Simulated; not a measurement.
# Bi2Te2Se: response to strain

The parent structure is Bi2Te2Se (space group R-3m, No. 166; a cell from a computed database, its experimental status unchecked).

```xyz
5
Lattice="2.1518 1.2424 10.2809 -2.1518 1.2424 10.2809 0.0000 -2.4847 10.2809" Properties=species:S:1:pos:R:3 pbc="T T T"
Bi     0.0000     0.0000    18.7145
Bi     0.0000     0.0000    12.1280
Te     0.0000     0.0000     6.6779
Te     0.0000     0.0000    24.1646
Se     0.0000     0.0000     0.0000
```

Cartesian axes are those of the cell as printed.

Strains are applied to the cell and any free atomic positions relax; under biaxial strain the out-of-plane vector relaxes too.

The values are results of r2SCAN+rVV10/PAW, no spin-orbit coupling, not measurements.

Computed cases, in order: biaxial strain −4.80 %, plane normal [001], relaxed out of plane; the unstrained base; biaxial strain +1.22 %, plane normal [001], relaxed out of plane; biaxial strain +3.47 %, plane normal [001], relaxed out of plane; biaxial strain +3.89 %, plane normal [001], relaxed out of plane.

Problem. Between which two neighbouring cases does the gap turn between direct and indirect?

Solution. Between biaxial strain −4.80 %, plane normal [001], relaxed out of plane (0.71 eV, indirect, from Γ to a point away from Γ) and the unstrained base (0.51 eV, direct at Γ). The whole series: biaxial strain −4.80 %, plane normal [001], relaxed out of plane: 0.71 eV, indirect, from Γ to a point away from Γ; the unstrained base: 0.51 eV, direct at Γ; biaxial strain +1.22 %, plane normal [001], relaxed out of plane: 0.39 eV, direct at Γ; biaxial strain +3.47 %, plane normal [001], relaxed out of plane: 0.14 eV, direct at Γ; biaxial strain +3.89 %, plane normal [001], relaxed out of plane: 0.09 eV, direct at Γ.

Spin-orbit coupling, missing from these runs, is decisive here: it inverts the band edges at Γ and makes Bi2Te2Se a topological insulator. The gaps, their trend with strain and the turn between direct and indirect therefore hold for the scalar-relativistic bands only. Stability against distortions was not tested. A zero or small gap of Bi2Te2Se under biaxial strain +3.47 %, plane normal [001], relaxed out of plane and Bi2Te2Se under biaxial strain +3.89 %, plane normal [001], relaxed out of plane can be the functional's error rather than a property of the material.
